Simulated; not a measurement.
Start from Li2S in the anti-fluorite structure (space group Fm-3m, No. 225; a = 5.655 Å).

Structures relaxed with plane-wave PAW DFT at the PBEsol level (unnamed code 420 eV), no spin-orbit coupling.

Base:

Simulated powder pattern, Cu Kα1, λ = 1.54056 Å (kinematic, ideal powder, no thermal factors, no anomalous dispersion; the 8 strongest lines at most, above 2 %, up to 2θ = 90°):

| 2θ (°) | I/Imax (%) | hkl |
|---|---|---|
| 27.29 | 100 | (111) |
| 31.62 | 23 | (200) |
| 45.32 | 55 | (220) |
| 53.71 | 36 | (311) |
| 66.03 | 8.4 | (400) |
| 72.85 | 14 | (331) |
| 75.06 | 6.0 | (420) |
| 83.72 | 18 | (422) |

It is then changed as follows: an isotropic linear strain of +1.00 %; the atoms relax in the strained cell.

Task: Predict the new powder pattern.

Result: 
Simulated powder pattern, Cu Kα1, λ = 1.54056 Å (kinematic, ideal powder, no thermal factors, no anomalous dispersion; the 8 strongest lines at most, above 2 %, up to 2θ = 90°):

| 2θ (°) | I/Imax (%) | hkl |
|---|---|---|
| 27.02 | 100 | (111) |
| 31.30 | 23 | (200) |
| 44.85 | 55 | (220) |
| 53.14 | 36 | (311) |
| 65.29 | 8.4 | (400) |
| 72.01 | 14 | (331) |
| 82.71 | 18 | (422) |
| 88.98 | 12 | (511) |

The indices refer to the base's conventional cell; one index is shown for lines that coincide.

No phonon test of stability was made.
